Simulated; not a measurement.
We consider KNbO₃ (model structure, started from the tetragonal perovskite type, P4mm, No. 99, 5 atoms in the cell; like a known high-temperature phase), described by PBEsol (plane waves, PAW).

Run with plane-wave cutoff 520 eV, 8×8×8 k mesh, Fermi–Dirac smearing 0.01 eV, no spin polarisation, scalar-relativistic PAW data made under PBE.

Cell (relaxed at this level):

```cif
data_KNbO3
_chemical_formula_sum 'Nb1 K1 O3'
_space_group_name_H-M_alt 'P 1'
_space_group_IT_number 1
_cell_length_a 3.96938
_cell_length_b 3.96938
_cell_length_c 4.06808
_cell_angle_alpha 90.000
_cell_angle_beta 90.000
_cell_angle_gamma 90.000
loop_
_space_group_symop_operation_xyz
  'x, y, z'
loop_
_atom_site_label
_atom_site_type_symbol
_atom_site_fract_x
_atom_site_fract_y
_atom_site_fract_z
_atom_site_occupancy
Nb1 Nb 0.50000 0.50000 0.44873 1
K1 K 0.00000 0.00000 0.93374 1
O1 O 0.50000 0.50000 0.90565 1
O2 O 0.50000 0.00000 0.40894 1
O3 O 0.00000 0.50000 0.40894 1
```

### Question
Predict the band gap, smallest direct gap on the k points sampled and Γ–Γ gap.

### Answer

- band gap: 1.57 eV
- smallest direct gap on the k points sampled: 2.43 eV
- Γ–Γ gap: 2.44 eV

Note: held by symmetry at 0 K, a high-temperature phase can be a saddle point.

Spin–orbit coupling is not included.

The computed numbers hold no vibrational or temperature effects.

Cost on a shared machine: around 21 core-seconds (rough).

A model structure was made by putting elements into a prototype or built by hand; here it ended with the formula and space group of a phase in our tables.
